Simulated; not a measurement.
```
CELL_PARAMETERS angstrom
      0.01640     2.38053     2.38053
      2.38053     0.01640     2.38053
      2.38053     2.38053     0.01640
ATOMIC_POSITIONS crystal
  B  0.00033 0.00033 0.00033
  As 0.24967 0.24967 0.24967
```

Method: r2SCAN with spin-orbit coupling, rigid bands (plane waves, PAW). Condition of this run: biaxial stress in (111) of 3.2 GPa (compression positive) (the target of the relaxation). Geometry: cell and atoms relaxed with PBEsol, then loaded as said.

Question: Predict the hole conductivity mass at 300 K from the diagonal of the conductivity tensor (n e² τ/σ_xx, x along a cubic axis).

Answer: 0.32 mₑ, the same for y and z. The stress also gives σ off-diagonal parts, so the hole mass is heavier along [111] and lighter across it.

Question: Predict the electron conductivity mass at 300 K from the same diagonal (n e² τ/σ_xx).

Answer: 0.30 mₑ, the same for y and z. Here the off-diagonal parts are small and of the other sign, so the electron mass is slightly lighter along [111] than across it.

Question: And the band gap?

Answer: 1.25 eV at this level; semilocal functionals usually fall short of the measured gap.

Rigid bands, one relaxation time for all states, no polarons. Geometry: cell and atoms relaxed with PBEsol.
